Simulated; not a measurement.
Effect of strain tensor (xx, yy, zz, yz, xz, xy) = (−0.29, −0.78, +1.65, −0.06, +0.47, +0.86) % on ZrSe2

The parent structure is ZrSe2 in the CdI2 type structure (space group P-3m1, No. 164; a = 3.6599 Å, c = 5.8413 Å; layered, stacked along the Cartesian z axis; relaxed with 0.1 eV smearing). Axes: x lies along a and z along c of the hexagonal cell.

The change: strain tensor (xx, yy, zz, yz, xz, xy) = (−0.29, −0.78, +1.65, −0.06, +0.47, +0.86) %, atoms relaxed at fixed cell.

The values are results of DFT with PBEsol-D3(BJ), PAW potentials and a 420 eV plane-wave cutoff, no SOC, not measurements. Settings: 18×18×10 k-points, 0.1 eV Fermi–Dirac smearing.

* **Volume per atom**: 22.71 Å³ (base 22.59 Å³)
* **Space group**: P-1 (No. 2) (base P-3m1 (No. 164))
* **Energy relative to the base (free energy F)**: +2.7 meV/atom
* **Pressure (mean of the normal stresses, compression positive)**: 0.0 GPa (base 0.0 GPa)
* **Band gap**: zero (base zero)
* **Largest internal atomic displacement**: 0.013 Å
* **Stress (xx, yy, zz, yz, xz, xy; compression positive)**: (0.3, 0.7, -1.1, 0.0, -0.1, -0.8) GPa

No phonon test of stability was made. The final runs are not spin-polarised. A zero or small gap of ZrSe2 can be the functional's error rather than a property of the material.
